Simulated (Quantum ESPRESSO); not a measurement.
## Short convergence ladders for K (P-1, 2 atoms in the cell)

```
K
1.0
    4.40118     0.00000     0.00000
   -0.00150     4.40579     0.00000
   -2.13930    -2.18074     7.98609
K
2
Direct
  0.36881   0.62096   0.75064
  0.63119   0.37904   0.24936
```

Base method: LDA (PZ), GBRV 1.5 ultrasoft (LDA) pseudopotentials (plane waves; Quantum ESPRESSO).

Base settings: ecutwfc = 40 Ry; ecutrho = 200 Ry; occupations = smearing; smearing = gauss; degauss = 0.0073499 Ry; potentials = {K: k_lda_v1.4.uspp.F.UPF}; K_POINTS = automatic 4 4 2 0 0 0; conv_thr = 1e-08 Ry; mixing_beta = 0.7.

**Zone-centre phonons against the cutoff**

In this ladder: ph.x.tr2_ph = 1e-14; ph.x.fildyn = dyn.G; dynmat.x.fildyn = dyn.G; dynmat.x.asr = crystal. Moved along: ecutrho.

The mesh stays at the base's, so the ladder's end is converged at best in this setting alone.

Frequencies are those of the unrelaxed cell, without the LO-TO term of polar crystals.

Only quantities that move along the ladder and can be compared are tabulated.

| ecutwfc | highest zone-centre frequency (cm⁻¹) |
|---|---|
| 20 Ry | 69.8 |
| 28 Ry | 66.7 |
| 40 Ry | 69.4 |
| 60 Ry | 69.2 |

Coarsest ecutwfc that holds the highest zone-centre frequency within 1 cm⁻¹ of the last step, with all finer ones: 40 Ry; the step before is off by 2.6 cm⁻¹.

**Zone-centre phonons against the SCF threshold**

In this ladder: ph.x.tr2_ph = 1e-14; ph.x.fildyn = dyn.G; dynmat.x.fildyn = dyn.G; dynmat.x.asr = crystal.

The mesh stays at the base's, so the ladder's end is converged at best in this setting alone.

Frequencies are those of the unrelaxed cell, without the LO-TO term of polar crystals.

Only quantities that move along the ladder and can be compared are tabulated.

```tsv
conv_thr	highest zone-centre frequency (cm⁻¹)
7.3e-05 Ry	0.0
7.3e-07 Ry	67.6
7.3e-09 Ry	69.4
7.3e-13 Ry	68.8
```

Coarsest conv_thr that holds the highest zone-centre frequency within 5 cm⁻¹ of the last step, with all finer ones: 7.3e-07 Ry; the step before is off by 69 cm⁻¹. Its 0.0 is no physical frequency: at so loose a threshold no mode came out above zero, though the finer steps have a real optical mode.

On the base run: the starting cell comes from a database of computed structures (which also holds hypothetical and non-ambient phases and stackings), without a prior relaxation at this level. Its lattice was rescaled by up to half a per cent. Without a gap this mesh is coarse (it stands for a supercell whose shortest vector is 17 Å).
